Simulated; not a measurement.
Input and output of a self-consistent single point for ScIn (P4/mmm, 2 atoms in the cell) (unnamed code).

Level of theory: PBEsol, PAW files made with PBE (plane waves; the unnamed code).

The change in words: lattice scaled by 0.98. Reference geometry:
```
CELL_PARAMETERS angstrom
      3.24414     0.00000     0.00000
      0.00000     3.24414     0.00000
      0.00000     0.00000     4.44719
ATOMIC_POSITIONS crystal
  Sc 0.00000 0.00000 0.00000
  In 0.50000 0.50000 0.50000
```
Moments meant for the start (each program seeds them in its own way; μB, in the order of the atoms Sc In): 1.0 0.0.

Reference input (self-consistent single point, DFT, PBEsol, plane waves, PAW files made with PBE): basis.ecutwfc = 420 eV; kpoints.mp_grid.grid = 8 8 6; hamiltonian.xc = pbesol; hamiltonian.pseudopotentials = {kind: paw} (an earlier, softer set of the program's PAW files); magnetization.spin_polarized = true; scf.occupations.method = gaussian; scf.occupations.width = 0.2 eV. This run's input differs from it in these lines:

```diff
@@ -2,5 +2,5 @@
   lattice:
-    - [3.244142, 0.000000, 0.000000]
-    - [0.000000, 3.244142, 0.000000]
-    - [0.000000, 0.000000, 4.447188]
+    - [3.179259, 0.000000, 0.000000]
+    - [0.000000, 3.179259, 0.000000]
+    - [0.000000, 0.000000, 4.358244]
   atoms:
```

Output (repeated stretches shortened):

```
SCF iter   1: F=—  HF=-7638.052777 eV  |F-HF|=—  |Δ(HF+E_count)|=         —  Δρ=3.27e-2 (↑3.27e-2 ↓2.13e-2)  dr2=4.52e-1  dr2_m=2.24e-1  M=0.245 μB ∫|m|=0.266 μB  β_m=0.30  ethr=1.87e-3  ⟨swp⟩=1.0  Hψ=11491  notcnv=0
Mixer restart at iter 1: flushing history
all-band conjugate gradients solve this SCF's bands
preconditioner: auto → Kerker (q_TF=auto, 2.466 Å⁻¹)
spin=Collinear: Kerker preconditioning applied to the charge; magnetization (m = ρ↑ − ρ↓) channel mixes plain (no charge-response kernel on spin).
   [... lines left out ...]
SCF iter  10: F=—  HF=-7637.848381 eV  |F-HF|=—  |Δ(HF+E_count)|=   1.46e-7  Δρ=1.50e-6 (↑1.50e-6 ↓1.36e-6)  dr2=2.38e-9  dr2_m=1.10e-10  M=0.264 μB ∫|m|=0.274 μB  β_m=1.00  ethr=1.64e-10  ⟨swp⟩=2.2  Hψ=3568  notcnv=0
SCF iter  11: F=-7637.848381 eV  HF=-7637.848381 eV  |F-HF|=1.09e-9  |Δ(HF+E_count)|=  1.55e-10  Δρ=8.13e-7 (↑8.13e-7 ↓5.11e-7)  dr2=1.26e-9  dr2_m=1.61e-11  M=0.264 μB ∫|m|=0.274 μB  ethr=9.90e-12  ⟨swp⟩=1.3  Hψ=6005  notcnv=0
SCF 1 converged in 11 iterations: F = -7637.848381 eV  dr2 = 1.26e-9
the search or the solves at the SCF's close seem to have found levels that the self-consistency loop had missed (the run counts 1) …
Magnetization: 0.2645 μB (12.1322 up, 11.8678 down)
Absolute magnetization: 0.2743 μB (∫|ρ↑−ρ↓|, with the PAW one-centre terms)
Spin contamination: 0.0110 ħ² per cell (⟨S²⟩ above its minimum at these occupations)
Per-site moments (μB) at R_I (Å): [(0.19817561177455742, 1.2914884618585014), (-0.0015142923660645799, 1.2914884618585014)]
Free energy (F): -7637.848381 eV
Internal energy: -7637.815189 eV  (E = F + TS)
E sigma→0 (E₀):  -7637.831785 eV
Entropy (-TS):   -0.033192 eV (-16.596 meV/atom)
   [... lines left out ...]
Fermi energy:    11.559501 eV
   [... lines left out ...]
  atom   2  In     0.00000000    -0.00000000    -0.00000000
--- Stress (GPa, compression-positive) ---
       -1.104244       0.000000       0.000000
        0.000000      -1.104244       0.000000
        0.000000       0.000000      -2.297372
  P = ⅓ Tr σ = -1.5020 GPa (-15.020 kbar)
  The stress holds the Pulay correction. Without it, at fixed plane waves, as pw.x and ABINIT print it: P = -1.5147 GPa
```

The run converged in 11 iterations. Against the reference run the free energy drops by 29.1 meV/atom, the pressure goes from -5.07 to -1.50 GPa and the size of the net moment moves little (0.14 to 0.13 μB/atom).

The starting cell comes from a database of computed structures (which also holds hypothetical and non-ambient phases and stackings), without a prior relaxation at this level. Its lattice was rescaled by a random factor within 2.5 % of one. For this run, on top of that: lattice scaled by 0.98. The moments shrank to a small part of their start, a low-spin state that need not be the lowest. The unnamed code's pressure includes its estimate of the finite-basis (Pulay) stress.

Keys are those of the unnamed code.
